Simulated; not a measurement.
Input for (SrO)8/(BaO)6 rock salt (001) superlattice on BaO:

Input:
```yaml
crystal:
  lattice:
    - [3.941202294, 0.0, 0.0]
    - [0.0, 3.941202294, 0.0]
    - [0.0, 0.0, 36.24604909]
  atoms:
    - { symbol: Sr, position: [0.0, 0.0, 0.0] }
    - { symbol: O, position: [0.5, 0.5, 0.0] }
    - { symbol: Sr, position: [0.5, 0.5, 0.0673346] }
    - { symbol: O, position: [0.0, 0.0, 0.0673346] }
    - { symbol: Sr, position: [0.0, 0.0, 0.1346692] }
    - { symbol: O, position: [0.5, 0.5, 0.1346692] }
    - { symbol: Sr, position: [0.5, 0.5, 0.2020037] }
    - { symbol: O, position: [0.0, 0.0, 0.2020037] }
    - { symbol: Sr, position: [0.0, 0.0, 0.2693383] }
    - { symbol: O, position: [0.5, 0.5, 0.2693383] }
    - { symbol: Sr, position: [0.5, 0.5, 0.3366729] }
    - { symbol: O, position: [0.0, 0.0, 0.3366729] }
    - { symbol: Sr, position: [0.0, 0.0, 0.4040075] }
    - { symbol: O, position: [0.5, 0.5, 0.4040075] }
    - { symbol: Sr, position: [0.5, 0.5, 0.471342] }
    - { symbol: O, position: [0.0, 0.0, 0.471342] }
    - { symbol: Ba, position: [0.0, 0.0, 0.5434529] }
    - { symbol: O, position: [0.5, 0.5, 0.5434529] }
    - { symbol: Ba, position: [0.5, 0.5, 0.6203402] }
    - { symbol: O, position: [0.0, 0.0, 0.6203402] }
    - { symbol: Ba, position: [0.0, 0.0, 0.6972274] }
    - { symbol: O, position: [0.5, 0.5, 0.6972274] }
    - { symbol: Ba, position: [0.5, 0.5, 0.7741146] }
    - { symbol: O, position: [0.0, 0.0, 0.7741146] }
    - { symbol: Ba, position: [0.0, 0.0, 0.8510019] }
    - { symbol: O, position: [0.5, 0.5, 0.8510019] }
    - { symbol: Ba, position: [0.5, 0.5, 0.9278891] }
    - { symbol: O, position: [0.0, 0.0, 0.9278891] }
basis:
  ecutwfc: 420
  ecutrho_ratio: 4
  xc_grid: 2
kpoints:
  mp_grid: { grid: [6, 6, 1] }
hamiltonian:
  xc: pbe
  dispersion: none
  pseudopotentials: { kind: paw }
scf:
  n_extra_bands: 18
  occupations: { method: fermi_dirac, width: 0.01 }
output:
  forces: true
  stress: true
  eigenstates:
    kpoints:
      - [0, 0, 0]
      - [0, 0, 0.5]
      - [0.5, 0.5, 0]
      - [0.5, 0, 0]
      - [0, 0.5, 0]
    e_range: [-4.0, 6.0]
    localisation: true
relax:
  f_tol: 0.02
  max_steps: 60
  cell: { fix: [a, b, angles], stress_tol: 0.08 }
```

Level of theory: PBE (plane waves to 420 eV, PAW). Spin–orbit coupling is left out. Its k-point mesh 6×6×1, Fermi–Dirac width 0.01 eV.

Q: What does the end of the output print (band table and long remarks left out, numbers rounded to eight decimals)?

A: 
```
SCF converged after 6 iterations
Free energy (F): -72033.042329 eV
Harris-Foulkes:  -72033.042329 eV  (|F-HF|=5.97e-10)
Internal energy: -72033.042329 eV  (E = F + TS)
E sigma→0 (E₀):  -72033.042329 eV
Fermi energy:    8.664925 eV
--- Per-component energies (eV) ---
  E_band       = -768.215349
  E_kinetic    = 5421.789940
  E_local      = -12172.234439  (includes V_loc(G=0)·N_el)
  E_nonlocal   = 2627.711108
  E_hartree    = 3919.025515
  E_xc         = -3448.474445
  E_vxc        = -3454.262653  (∫ρ·V_xc dr)
  E_paw        = -55116.569019  (= ΣΔE_a)
  E_vpaw       = -1029.303441  (= ΣTr[D̂ρ^β])
  E_aug_tail   = 0.033367  (compensation charges beyond the density's cutoff)
  E_ewald      = -13264.324356
  E_smearing   = 0.000000  (= −TS)
  E_closure    = 0.000000  (closes the sum)
  Σ components = -72033.042329   (vs F -72033.042329, Δ=0.00e0)
--- Forces (eV/Å), atoms counted from 1 ---
  atom   1  Sr     0.00000000     0.00000000     0.00053023
  atom   2  O     0.00000000    0.00000000    -0.00011937
  atom   3  Sr    0.00000000    0.00000000    -0.00009276
  atom   4  O     0.00000000    0.00000000    -0.00000312
  atom   5  Sr    0.00000000    0.00000000    -0.00015256
  atom   6  O     0.00000000    0.00000000    -0.00020275
  atom   7  Sr     0.00000000     0.00000000     0.00021522
  atom   8  O     0.00000000    0.00000000    -0.00004607
  atom   9  Sr    0.00000000    0.00000000    -0.00021522
  atom  10  O      0.00000000     0.00000000     0.00004607
  atom  11  Sr     0.00000000     0.00000000     0.00015256
  atom  12  O      0.00000000     0.00000000     0.00020275
  atom  13  Sr     0.00000000     0.00000000     0.00009276
  atom  14  O      0.00000000     0.00000000     0.00000312
  atom  15  Sr    0.00000000    0.00000000    -0.00053023
  atom  16  O      0.00000000     0.00000000     0.00011937
  atom  17  Ba    0.00000000    0.00000000    -0.00030980
  atom  18  O     0.00000000    0.00000000    -0.00008532
  atom  19  Ba     0.00000000     0.00000000     0.00017844
  atom  20  O      0.00000000     0.00000000     0.00056498
  atom  21  Ba     0.00000000     0.00000000     0.00060284
  atom  22  O     0.00000000    0.00000000    -0.00004375
  atom  23  Ba    0.00000000    0.00000000    -0.00060284
  atom  24  O      0.00000000     0.00000000     0.00004375
  atom  25  Ba    0.00000000    0.00000000    -0.00017844
  atom  26  O     0.00000000    0.00000000    -0.00056498
  atom  27  Ba     0.00000000     0.00000000     0.00030980
  atom  28  O      0.00000000     0.00000000     0.00008532
  max |Σ_I F_I| component: 1.76e-19 eV/Å
--- Stress (GPa, compression-positive) ---
       -4.368022      0.000000       0.000000
       0.000000      -4.368022       0.000000
        0.000000       0.000000       0.002945
  P = ⅓ Tr σ = -2.9110 GPa (-29.110 kbar)
--- Relaxed structure (6 steps of the walk, 5 accepted, 2 SCFs on fresh bases) ---
  F+E_penalty+E_count = -72033.04232931 eV   max|allowed force component| = 6.028e-4 eV/Å   (the final SCF, on the basis selected at the relaxed cell)
  cell:  # Å, volume = 571.0997 Å³
    - [3.94120229, 0.0, 0.0]
    - [0.0, 3.94120229, 0.0]
    - [0.0, 0.0, 36.76668218]
  atoms:
    - { symbol: Sr, position: [0.0, 0.0, -0.00293396] }
    - { symbol: O, position: [0.5, 0.5, -0.00238658] }
    - { symbol: Sr, position: [0.5, 0.5, 0.06532456] }
    - { symbol: O, position: [0.0, 0.0, 0.06509520] }
    - { symbol: Sr, position: [0.0, 0.0, 0.13343085] }
    - { symbol: O, position: [0.5, 0.5, 0.13351497] }
    - { symbol: Sr, position: [0.5, 0.5, 0.20160196] }
    - { symbol: O, position: [0.0, 0.0, 0.20156378] }
    - { symbol: Sr, position: [0.0, 0.0, 0.26974009] }
    - { symbol: O, position: [0.5, 0.5, 0.26977827] }
    - { symbol: Sr, position: [0.5, 0.5, 0.33791119] }
    - { symbol: O, position: [0.0, 0.0, 0.33782707] }
    - { symbol: Sr, position: [0.0, 0.0, 0.40601748] }
    - { symbol: O, position: [0.5, 0.5, 0.40624684] }
    - { symbol: Sr, position: [0.5, 0.5, 0.47427600] }
    - { symbol: O, position: [0.0, 0.0, 0.47372862] }
    - { symbol: Ba, position: [0.0, 0.0, 0.54590717] }
    - { symbol: O, position: [0.5, 0.5, 0.54434582] }
    - { symbol: Ba, position: [0.5, 0.5, 0.62208426] }
    - { symbol: O, position: [0.0, 0.0, 0.62292675] }
    - { symbol: Ba, position: [0.0, 0.0, 0.69767857] }
    - { symbol: O, position: [0.5, 0.5, 0.69709112] }
    - { symbol: Ba, position: [0.5, 0.5, 0.77366348] }
    - { symbol: O, position: [0.0, 0.0, 0.77425092] }
    - { symbol: Ba, position: [0.0, 0.0, 0.84925778] }
    - { symbol: O, position: [0.5, 0.5, 0.84841529] }
    - { symbol: Ba, position: [0.5, 0.5, 0.92543487] }
    - { symbol: O, position: [0.0, 0.0, 0.92699623] }
```

Cost: very roughly 10 core-minutes.
